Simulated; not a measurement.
The parent structure is BaTe in the rock salt structure (space group Fm-3m, No. 225; a = 6.941 Å). Axes: x, y, z lie along the cube axes.

Computed with DFT with PBEsol, PAW potentials and a 420 eV plane-wave cutoff, without spin-orbit coupling.

A first run, uniaxial strain ε_yy = +2.09 %, gives secant values C11 ≈ 68 GPa and C12 ≈ 8.8 GPa from its stress. A second run applies isotropic strain +2.56 %.

Task: What does linear elasticity predict for the bulk modulus −ΔP/(ΔV/V₀) in the second run, and what does the run give?

Result: Linear elasticity: (C11 + 2 C12)/3 = 29 GPa. The run gives 26 GPa; any difference comes from nonlinear terms at these strains and numerical noise.

No phonon test of stability was made.
